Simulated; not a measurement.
A self-consistent single point of CuZn (Pm-3m, 2 atoms in the cell) with the unnamed code.

Method of the run: BLYP, PAW files made with PBE (plane waves; the unnamed code).

```yaml
crystal:
  lattice:
    - [2.93141, 0.00000, 0.00000]
    - [0.00000, 2.93141, 0.00000]
    - [0.00000, 0.00000, 2.93141]
  atoms:
    - { symbol: Zn, position: [0.50000, 0.50000, 0.50000] }
    - { symbol: Cu, position: [0.00000, 0.00000, 0.00000] }
```

Reference input (self-consistent single point, DFT, PBE, plane waves, PAW files): kpoints.mp_grid.grid = 9 9 9; hamiltonian.xc = pbe; hamiltonian.pseudopotentials = {kind: paw} (the program's default PAW files); scf.occupations.method = methfessel_paxton; scf.occupations.width = 0.01 Ry. This run's input differs from it in these lines:

Unnamed-code input:
```diff
@@ -12,3 +12,3 @@
 hamiltonian:
-  xc: pbe
+  xc: blyp
   pseudopotentials: { paw: { folder: ./paw }, kind: paw }
```

Output, abridged:

```
SCF iter   1: F=—  HF=-9964.298457 eV  |F-HF|=—  |Δ(HF+E_count)|=         —  Δρ=2.66e-1  dr2=1.17e1  ethr=3.10e-3  ⟨swp⟩=5.0  Hψ=3338  notcnv=0
all-band conjugate gradients solve this SCF's bands
preconditioner: auto → none
SCF iter   2: F=—  HF=-9963.161758 eV  |F-HF|=—  |Δ(HF+E_count)|=    1.14e0  S|Δr|=    0.00e0  Δρ=1.37e-1  dr2=3.49e0  ethr=3.10e-3  ⟨swp⟩=2.1  Hψ=1336  notcnv=0  defer=16
   [... lines left out ...]
SCF iter   8: F=—  HF=-9962.631059 eV  |F-HF|=—  |Δ(HF+E_count)|=   2.45e-5  S|Δr|=    0.00e0  Δρ=5.77e-5  dr2=6.27e-7  ethr=4.47e-7  ⟨swp⟩=2.0  Hψ=801  notcnv=0  defer=16
SCF iter   9: F=—  HF=-9962.631088 eV  |F-HF|=—  |Δ(HF+E_count)|=   2.84e-5  S|Δr|=    0.00e0  Δρ=1.05e-5  dr2=1.85e-8  ethr=3.23e-10  ⟨swp⟩=7.7  Hψ=3164  notcnv=0
SCF iter  10: F=-9962.631088 eV  HF=-9962.631088 eV  |F-HF|=1.01e-9  |Δ(HF+E_count)|=   2.13e-9  S|Δr|=    0.00e0  Δρ=2.46e-6  dr2=1.11e-9  ethr=5.96e-11  ⟨swp⟩=2.0  Hψ=1937  notcnv=0
SCF 1 converged in 10 iterations: F = -9962.631088 eV  dr2 = 1.11e-9
Stability not checked (fill_not_monotonic)
Free energy (F): -9962.631088 eV
Internal energy: -9962.632002 eV  (E = F + TS)
E sigma→0 (E₀):  -9962.631316 eV
Entropy (-TS):   0.000915 eV (0.457 meV/atom)
Fermi energy:    15.141697 eV
--- Forces (eV/Å), atoms counted from 1 ---
  atom   1  Zn     0.00000000    -0.00000000    -0.00000000
  atom   2  Cu    -0.00000000     0.00000000     0.00000000
--- Stress (GPa, compression-positive) ---
       11.683270       0.000000       0.000000
        0.000000      11.683270       0.000000
        0.000000       0.000000      11.683270
  P = ⅓ Tr σ = 11.6833 GPa (116.833 kbar)
  The stress holds the Pulay correction. Without it, at fixed plane waves, as pw.x and ABINIT print it: P = 11.5983 GPa
```

The run converged in 10 iterations. Against the reference run the pressure goes from 4.26 to 11.68 GPa.

The starting cell has typed, rounded lattice constants, without a prior relaxation at this level. Its lattice was rescaled by a random factor within 2.5 % of one. Spin polarisation is off. With a pressure of about 12 GPa the cell is away from its equilibrium volume at this level. The unnamed code's pressure includes its estimate of the finite-basis (Pulay) stress.
